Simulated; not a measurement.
**Effect of one layer a cell, next layer not shifted, start P-3m1 on Bi2Se3**

Base system: Bi2Se3 in the Bi2Te3 type structure (space group R-3m, No. 166; a = 4.145 Å, c = 29.266 Å (hexagonal axes)).

The change: the layers are restacked (one layer a cell, next layer not shifted, start P-3m1; a/√3 is a third of the long diagonal of a hexagonal layer's cell, and shifts in brackets are in units of the in-plane vectors) and relaxed.

Method: DFT with r2SCAN+rVV10, PAW potentials and a 500 eV plane-wave cutoff, no spin-orbit coupling. Settings: 9×9×4 k-points, 0.05 eV Fermi–Dirac smearing, for the changed cell.

```json
[
 {"quantity": "density", "base": "7.49 g/cm³", "changed": "7.36 g/cm³", "shift": "-0.137 g/cm³"},
 {"quantity": "shortest interatomic distance", "base": "2.853 Å", "changed": "2.850 Å", "shift": "-0.003 Å"},
 {"quantity": "energy relative to the base (σ→0)", "base": "0 meV/atom", "changed": "+4 meV/atom", "shift": "+4 meV/atom"},
 {"quantity": "band gap", "base": "0.60 eV", "changed": "0.73 eV", "shift": "+0.138 eV"},
 {"quantity": "gap character (in this cell's own zone, which can be folded)", "base": "direct at Γ", "changed": "direct at Γ", "shift": "–"},
 {"quantity": "gap between layers", "base": "–", "changed": "2.99 Å", "shift": "–"},
 {"quantity": "layer repeat distance", "base": "–", "changed": "9.97 Å", "shift": "–"}
]
```

Final structure:

```yaml
crystal:
  lattice:
    - [4.13704, 0.00000, 0.00000]
    - [-2.06852, 3.58278, 0.00000]
    - [0.00000, 0.00000, 9.97335]
  atoms:
    - { symbol: Se, position: [0.66667, 0.33333, 0.14995] }
    - { symbol: Bi, position: [0.33333, 0.66667, 0.30585] }
    - { symbol: Se, position: [0.00000, 0.00000, 0.50000] }
    - { symbol: Bi, position: [0.66667, 0.33333, 0.69415] }
    - { symbol: Se, position: [0.33333, 0.66667, 0.85005] }
```

Cost of the whole job for the changed cell (relaxation, final SCF and bands): roughly 9 core-minutes.

With Bi present, leaving out spin-orbit coupling can change the band edges. Stability against distortions was not tested. Labels are those of the standard path for the cell's own space group.
